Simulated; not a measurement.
Start from Ti in the hcp (Mg type) structure (space group P6_3/mmc, No. 194; relaxed with 0.1 eV smearing).

```yaml
crystal:
  lattice:
    - [2.93978, 0.00000, 0.00000]
    - [-1.46989, 2.54592, 0.00000]
    - [0.00000, 0.00000, 4.65400]
  atoms:
    - { symbol: Ti, position: [0.66667, 0.33333, 0.75000] }
    - { symbol: Ti, position: [0.33333, 0.66667, 0.25000] }
```

Cartesian axes are those of the cell as printed.

The values are results of PBE (PAW; 420 eV plane waves; without spin-orbit coupling), not measurements.

Base values:

The shortest interatomic distance is 2.880 Å.

Now apply this change: a pure shear with ε_xz = ε_zx = 0.0171; the atoms relax in the strained cell.

Question: What happens to the energy relative to the base, stress and shortest interatomic distance?

Answer: The energy goes up by 2.5 meV/atom; the stress (xx, yy, zz, yz, xz, xy; compression positive) amounts to (0.1, -0.1, 0.1, 0.0, -1.3, 0.0) GPa; the shortest interatomic distance falls by 0.0405 Å to 2.840 Å.

No phonon test of stability was made. The final runs are not spin-polarised.
